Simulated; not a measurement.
Defect: interstitial H in K2GeF6 (P-3m1), charge state +1. The step: a concerted move, in which H travels most; the atom moves 1.05 Å along (0.18, 0.00, 0.00) of the unit cell; the moving atom starts with neighbours 2 F at 1.15 Å and ends with 2 F at 1.15 Å. DFT values are from the program (plane-wave PAW, 420 eV unless said) in a cell of 72 host sites, spin-restricted, static, with no finite-size correction. The charge state is imposed; whether it is stable for some Fermi level was not computed. Sites that were not tried may lie lower. For the PBE band: the saddle point's order was not checked, and it lies on a symmetry element of the cell, where a band can be held.

```
Level                                                                      Forward barrier (eV)  Cost of the band or of the saddle's single point
-------------------------------------------------------------------------  --------------------  ------------------------------------------------
CHGNet universal potential (has no charge state), its own band                             0.21                                                 -
PBE, the Γ point alone, band relaxed                                                       0.23                      very roughly 11 core-minutes
PBE, a 2×2×2 k-point mesh shifted by half a step along c, same geometries                  0.23                   around 2.8 core-minutes (rough)
```

The program is a first-principles code.
